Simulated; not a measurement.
The parent structure is a 16-atom supercell of Be in the hcp (Mg type) structure (space group P6_3/mmc, No. 194; a = 2.265 Å, c = 3.561 Å) at its relaxed geometry.

The values are results of PBE, no spin-orbit coupling, not measurements.

One neutral defect a cell, atoms relaxed at fixed cell.

One change was made to it. Results:

The pressure goes from zero to 14.1 GPa; the largest displacement of a host atom from its site in the perfect cell is 1.04 Å.

### Question
Name the change that was made.
A. Be interstitial (started 1.58 Å from the nearest host atom)
B. Ca on a Be site
C. Be interstitial (started 1.34 Å from the nearest host atom), symmetric start
D. Sr on a Be site

### Answer
A, Be interstitial (started 1.58 Å from the nearest host atom). For comparison, the pressure in the other runs: Sr on a Be site gives 34.8 GPa; Ca on a Be site gives 27.0 GPa; Be interstitial (started 1.34 Å from the nearest host atom), symmetric start gives 18.0 GPa.

The cell is small, so the values are those of an ordered compound at a high defect concentration; dilute-limit values will differ. Defects with a symmetric start kept the site's symmetry and may sit on a saddle; the others started slightly shaken.
